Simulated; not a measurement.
## Input and output of a self-consistent single point for RuO2 (P1, 6 atoms in the cell) (unnamed code)

Level of theory: LDA (PW92), default PAW files made with PBE (plane waves; the unnamed code).

This input was run:

Unnamed-code input:
```yaml
crystal:
  lattice:
    - [4.48250000, 0.00000000, 0.00000000]
    - [0.00000000, 4.48250000, 0.00000000]
    - [0.00000000, 0.00000000, 3.11134000]
  atoms:
    - { symbol: Ru, position: [0.48195600, 0.50015000, 0.53867500] }
    - { symbol: Ru, position: [0.01178400, -0.01240700, 0.03650300] }
    - { symbol: O, position: [0.79633400, 0.19274400, 0.48435300] }
    - { symbol: O, position: [0.20490700, 0.78551200, 0.45412700] }
    - { symbol: O, position: [0.29915900, 0.31597600, -0.00577300] }
    - { symbol: O, position: [0.70585900, 0.71802500, -0.00788600] }
kpoints:
  mp_grid: { grid: [6, 6, 9], shift: [0.5, 0.5, 0.5] }
hamiltonian:
  xc: lda
  pseudopotentials: { kind: paw }
scf:
  occupations: { method: cold, width: 0.272 eV }
output:
  forces: true
  eigenvalues: true
  stress: true
```

The program printed (abridged):

```
WARN basis.ecutwfc = 420 eV, the default
Pseudopotentials: kind: paw
Pseudopotential: Ru, paw, valence charge 16
Pseudopotential: O, paw, valence charge 6
Crystal: 6 atoms, lattice volume = 62.516 Å³
Basis set: ecut = 420 eV, 1227 PW (Γ)
Bands: 34, of which v1, the nominal top of the filled ones, is band 28 counted from 1 (27 counted from 0)
Symmetry: 1 space group operations
Space group: P1 (ITA 1), of the structure as read, at distance tolerance 4.0e-5 Å
k-points: 162 of 324 (time reversal used)
PAW frozen core: Ru, regenerated for the run's functional, and the local potential with it
PAW frozen core: O, regenerated for the run's functional, and the local potential with it
Initial density: superposition of atomic densities (neutral atoms: chi_scale 0, normalization atom), corrected by the library's trained network
Initial wavefunctions: pseudopotential atomic-orbital guess
Eigensolver: davidson
Functional: x = slater, c = lda
SCF iter   1: F=—  HF=-13733.036719 eV  |F-HF|=—  |Δ(HF+E_count)|=         —  Δρ=2.02e-2  dr2=1.81e-1  ethr=1.77e-3  ⟨swp⟩=5.0  Hψ=19475  notcnv=0
all-band conjugate gradients solve this SCF's bands
preconditioner: auto → LDOS
SCF iter   2: F=—  HF=-13733.006597 eV  |F-HF|=—  |Δ(HF+E_count)|=   3.01e-2  S|Δr|=    0.00e0  Δρ=1.07e-2  dr2=3.47e-2  ethr=3.23e-4  ⟨swp⟩=2.0  Hψ=10061  notcnv=0
SCF iter   3: F=—  HF=-13732.995272 eV  |F-HF|=—  |Δ(HF+E_count)|=   1.13e-2  S|Δr|=    0.00e0  Δρ=2.34e-3  dr2=2.29e-3  ethr=6.21e-5  ⟨swp⟩=2.0  Hψ=9901  notcnv=0
SCF iter   4: F=—  HF=-13732.994767 eV  |F-HF|=—  |Δ(HF+E_count)|=   5.05e-4  S|Δr|=    0.00e0  Δρ=7.46e-4  dr2=2.68e-4  ethr=4.09e-6  ⟨swp⟩=2.3  Hψ=10094  notcnv=0
SCF iter   5: F=—  HF=-13732.994718 eV  |F-HF|=—  |Δ(HF+E_count)|=   4.93e-5  S|Δr|=    0.00e0  Δρ=2.01e-4  dr2=2.10e-5  ethr=4.79e-7  ⟨swp⟩=2.1  Hψ=9259  notcnv=0
SCF iter   6: F=—  HF=-13732.994715 eV  |F-HF|=—  |Δ(HF+E_count)|=   2.91e-6  S|Δr|=    0.00e0  Δρ=3.68e-5  dr2=5.70e-7  ethr=3.75e-8  ⟨swp⟩=3.0  Hψ=10119  notcnv=0
SCF iter   7: F=-13732.994715 eV  HF=-13732.994715 eV  |F-HF|=1.79e-8  |Δ(HF+E_count)|=   5.23e-8  S|Δr|=    0.00e0  Δρ=8.66e-6  dr2=3.09e-8  ethr=1.79e-10  ⟨swp⟩=6.0  Hψ=23410  notcnv=0
SCF 1 converged in 7 iterations: F = -13732.994715 eV  dr2 = 3.09e-8
SCF converged after 7 iterations
Stability not checked (fill_not_monotonic)
Free energy (F): -13732.994715 eV
Harris-Foulkes:  -13732.994715 eV  (|F-HF|=1.79e-8)
Internal energy: -13732.999599 eV  (E = F + TS)
E sigma→0 (E₀):  -13732.996343 eV
Entropy (-TS):   0.004884 eV (0.814 meV/atom)
Fermi energy:    13.187969 eV
Step filling:    the computed levels leave a gap of 0.0023 eV = 0.0 smearing widths
--- Per-component energies (eV) ---
  E_band       = -385.720358
  E_kinetic    = 1717.124213
  E_local      = -4777.834608  (includes V_loc(G=0)·N_el)
  E_nonlocal   = 899.237376
  E_hartree    = 1606.290513
  E_xc         = -662.787191
  E_vxc        = -842.516374  (∫ρ·V_xc dr)
  E_paw        = -7270.090842  (= ΣΔE_a)
  E_vpaw       = -594.317372  (= ΣTr[D̂ρ^β])
  E_aug_tail   = 0.009490  (compensation charges beyond the density's cutoff)
  E_ewald      = -5246.479606
  E_core_change = 1.531056  (= ΣΔE_core)
  E_smearing   = 0.004884  (= −TS)
  E_closure    = 0.000000  (closes the sum)
  Σ components = -13732.994715   (vs F -13732.994715, Δ=0.00e0)
--- Forces (eV/Å), atoms counted from 1 ---
  atom   1  Ru     3.74738437    -0.02868223    -3.32985441
  atom   2  Ru    -1.11598704     2.18804919    -3.99194460
  atom   3  O      0.58092001    -0.03922394     1.58941547
  atom   4  O     -0.59838590     1.19560149     2.90753510
  atom   5  O     -0.71942355    -1.20704823     1.98836337
  atom   6  O     -1.89452379    -2.10868064     0.83652449
  max |Σ_I F_I| component: 3.94e-5 eV/Å
--- Stress (GPa, compression-positive) ---
       -0.368353      -0.553650       1.793322
       -0.553651       0.856169      -5.188362
        1.793329      -5.188358      -5.365589
  P = ⅓ Tr σ = -1.6259 GPa (-16.259 kbar)
  The stress holds the Pulay correction. Without it, at fixed plane waves, as pw.x and ABINIT print it: P = -2.6821 GPa
--- Band table (eV; the first three rows and the last of 162) ---
  k-point 0: bands = ["-60.6443", "-60.6279", "-31.0714", "-30.9138", "-30.7607", "-30.6407", "-30.4647", "-30.4541", "-7.3247", "-6.2980", "-5.2733", "-5.0438", "4.1355", "4.5104", "5.2508", "5.8532", "5.9902", "7.9273", "8.0261", "8.4081", [...]
  k-point 1: bands = ["-60.6418", "-60.6259", "-31.0683", "-30.9114", "-30.7681", "-30.6667", "-30.4862", "-30.4628", "-7.1632", "-6.2474", "-5.3363", "-5.0977", "4.3268", "4.7415", "5.4357", "5.8990", "6.0617", "7.3960", "8.0353", "8.4282", [...]
  k-point 2: bands = ["-60.6381", "-60.6228", "-31.0641", "-30.9081", "-30.7844", "-30.7118", "-30.5180", "-30.4653", "-6.9152", "-6.1913", "-5.4175", "-5.1627", "4.6006", "5.0769", "5.6786", "6.0971", "6.2369", "6.8932", "7.5938", "8.1182", [...]
  k-point 161: bands = ["-60.6436", "-60.6286", "-31.0675", "-30.9128", "-30.7651", "-30.6413", "-30.4637", "-30.4575", "-6.9349", "-6.2879", "-5.7086", "-5.1857", "4.7881", "5.0873", "5.5874", "5.9095", "6.3410", "7.2117", "7.4840", "7.8927", [...]
```

The run converged in 7 iterations.

The starting cell comes from a database of computed structures (which also holds hypothetical and non-ambient phases and stackings), without a prior relaxation at this level. Its atoms were displaced at random from the sites of space group no. 136. Spin polarisation is off. Forces in this geometry exceed 1 eV/Å. The unnamed code's pressure includes its estimate of the finite-basis (Pulay) stress. Without the estimate this run gives -2.68 GPa.

Cost on one core of a shared machine: roughly 50 s.
